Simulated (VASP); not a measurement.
# LiCl: transverse stress against strain

LiCl (rock salt, Fm-3m, 16.211 Å³/atom and stress up to 0.02 GPa in the relaxed cell, cube axes along x, y and z) under an equal strain ε along x and y, with z held. PBEsol in VASP (plane waves, PAW), 600 eV, 10×10×10 Γ-centred mesh, Gaussian smearing 0.05 eV; ions are relaxed, or left where forces stay under 0.02 eV/Å, within the symmetry of each cell. Stress is positive for a compressed cell.

Here s stands for strain and y for stress zz.

```csv
strain (%),stress zz (GPa)
-3.00,?
-1.50,0.63
-1.00,0.41
-0.50,0.19
0.00,-0.02
0.50,-0.22
1.00,-0.42
1.50,-0.62
```

**Question.** Fit y against s with a straight line, and predict the withheld value at s = -3.00.

**Answer.** Means: s 0, y -0.007. About the means, the sum of products is -2.9100 and the sum of squares of s is 7.0000; the slope is their ratio. Least squares gives y = -0.007 - 0.4157·s. Residuals (row less fit): 0.013, 0.001, -0.011, -0.013, -0.005, 0.003, 0.011; standard error 0.011 (degrees of freedom: 5). The slope gives the elastic constant 2C12 = 41.6 ± 0.4 GPa (± standard error of the fit, which holds the terms cut off). At the withheld row, y = -0.007 - 0.4157 × (-3.0) = 1.240 GPa. The calculation gives 1.32 GPa, 0.080 GPa above the prediction (4.1 % of the range of y in the table). The row lies outside the fitted rows, so this is an extrapolation. From the scatter of the fitted rows alone, a prediction at this place has a standard error of 0.017 GPa, so the miss is 4.7 times that.

A polynomial of degree 2 through the 12 other runs of the series gives 1.31 there, so most of the miss is curvature that the fit leaves out. Rows are the converged runs of the series near zero and its far end, less any whose ions stayed unrelaxed beside relaxed ones; series whose fitted rows scatter by over a few per cent of the range, as at a crossing or softening among them, aren't shown in this form. Most that stay on the fit to the last digits aren't either.
